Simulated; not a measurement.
Base system: SbSI (space group Pnma, No. 62; a = 8.461 Å, b = 4.036 Å, c = 10.185 Å).

Level of theory: PBEsol, no SOC.

One change was made to it. Results:

| quantity | base | after |
|---|---|---|
| band gap (an upper bound: an edge found on the path is not a true extremum) | 1.55 eV | 1.19 eV |
| shortest interatomic distance | 249.8 pm | 250.4 pm |

Question: Name the change that was made.
(A) P = 5 GPa
(B) P = 1.5 GPa
(C) P = 7.5 GPa
(D) P = 3 GPa

Answer: A, P = 5 GPa. For comparison, the band gap in the other runs: P = 3 GPa gives 1.32 eV; P = 1.5 GPa gives 1.46 eV; P = 7.5 GPa gives 1.11 eV.

With I and Sb present, leaving out spin-orbit coupling can shift gaps and masses markedly. Gaps are Kohn–Sham eigenvalue differences; semilocal functionals usually give less than the measured gap. Each relaxation kept the symmetry of its starting cell; stability was not tested.
